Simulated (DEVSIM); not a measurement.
Structure: Pd/Ta2O5/SiO2/n-Si capacitor, at 400 K.

| layer (left to right) | material | thickness (nm) | Nd (cm⁻³) |
|---|---|---|---|
| 1 | Ta2O5 | 24.0 | - |
| 2 | SiO2 | 1.40 | - |
| 3 | Si | 1700 | 1.2e17 |

Metal gate on the left, work function 5.2 eV. Fixed charge at the semiconductor interface 0 cm⁻² (in units of +e); no interface traps.

The device is made up for the run: typed textbook-type constants, with dimensions and the other settings drawn at random. Values at 300 K; Nc and Nv go as T^1.5, mobilities as T to minus their exponent, the gap by Varshni's rule with the affinity fixed.

| parameter | Ta2O5 | SiO2 | Si |
|---|---|---|---|
| gap (eV) | 4.4 | 9 | 1.124 |
| affinity (eV) | 3.3 | 0.9 | 4.05 |
| permittivity | 24 | 3.9 | 11.7 |
| Nc (cm⁻³) | - | - | 2.86e19 |
| Nv (cm⁻³) | - | - | 3.1e19 |
| Varshni α (eV/K) | - | - | 0.000473 |
| Varshni β (K) | - | - | 636 |

Model (solved in DEVSIM): 1D Poisson equation in equilibrium, Boltzmann statistics, complete ionisation; no quantum confinement or tunnelling. Metal contacts follow the ideal Schottky-Mott rule: no Fermi-level pinning, no interface dipoles.

Tabulate band edges, carrier densities and field at 0.3 V on the gate.

Energies count from the Fermi level of the right contact; mesh points crowd at the junctions.

| x (μm) | Ec (eV) | Ev (eV) | n (cm⁻³) | p (cm⁻³) | field (V/cm) |
|---|---|---|---|---|---|
| 0.000 | 1.600 | -2.800 | < 1e2 | < 1e2 | -61000 |
| 0.001564 | 1.591 | -2.809 | < 1e2 | < 1e2 | -61000 |
| 0.004837 | 1.571 | -2.829 | < 1e2 | < 1e2 | -61000 |
| 0.01200 | 1.527 | -2.873 | < 1e2 | < 1e2 | -61000 |
| 0.02059 | 1.475 | -2.925 | < 1e2 | < 1e2 | -61000 |
| 0.02317 | 1.460 | -2.940 | < 1e2 | < 1e2 | -61000 |
| 0.02429 | 3.844 | -5.156 | < 1e2 | < 1e2 | -370000 |
| 0.02530 | 3.806 | -5.194 | < 1e2 | < 1e2 | -370000 |
| 0.02669 | 0.637 | -0.459 | 4.2e11 | 7.8e13 | -120000 |
| 0.03014 | 0.596 | -0.500 | 1.4e12 | 2.4e13 | -120000 |
| 0.03846 | 0.506 | -0.590 | 1.8e13 | 1.8e12 | -100000 |
| 0.06921 | 0.287 | -0.810 | 1.1e16 | 3.0e9 | -44000 |
| 0.1291 | 0.205 | -0.891 | 1.1e17 | 2.8e8 | -1100 |
| 0.2771 | 0.204 | -0.893 | 1.2e17 | 2.7e8 | ≈ 0 |
| 0.8236 | 0.204 | -0.893 | 1.2e17 | 2.7e8 | ≈ 0 |
| 1.349 | 0.204 | -0.893 | 1.2e17 | 2.7e8 | ≈ 0 |
| 1.570 | 0.204 | -0.893 | 1.2e17 | 2.7e8 | ≈ 0 |
| 1.659 | 0.204 | -0.893 | 1.2e17 | 2.7e8 | ≈ 0 |
| 1.705 | 0.204 | -0.893 | 1.2e17 | 2.7e8 | ≈ 0 |
| 1.718 | 0.204 | -0.893 | 1.2e17 | 2.7e8 | ≈ 0 |
| 1.723 | 0.204 | -0.893 | 1.2e17 | 2.7e8 | ≈ 0 |
| 1.725 | 0.204 | -0.893 | 1.2e17 | 2.7e8 | ≈ 0 |
